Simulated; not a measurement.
The starting structures come from a database of crystals and need not be the phases stable at ambient conditions.

 Where the default PAW files enter, the runs use the earlier of the program's two default sets.

The decay constant κ of evanescent states in the gap governs leakage through a thin film.

Consider the following.

```yaml
crystal:
  lattice:
    - [4.77573, 0.00000, 0.00000]
    - [-2.38787, 6.31484, 0.00000]
    - [0.00000, 0.00000, 4.75761]
  atoms:
    - { symbol: In, position: [0.40081, 0.80162, 0.25000] }
    - { symbol: In, position: [0.59919, 0.19838, 0.75000] }
    - { symbol: I, position: [0.14499, 0.28998, 0.25000] }
    - { symbol: I, position: [0.85501, 0.71002, 0.75000] }
```

Space group of this cell: Cmcm. The cell was relaxed by PBE-D3(BJ); by PBEsol its mean pressure is -0.7 GPa.

Transport runs along the normal of the first two printed cell vectors.

The gap is the functional's own. No spin-orbit coupling. Mid-gap values are interpolated on the energy grid.

Task: State the band gap and the smallest decay constant κ at mid-gap according to the program with PBEsol.

Result: Gap 1.07 eV on a 8×8×6 mesh; κ = 0.093 1/Å, at (0.000, 0.500) of the in-plane reciprocal vectors. At the zone centre, at the nearest computed energy, the slowest state has κ = 0.23 1/Å.
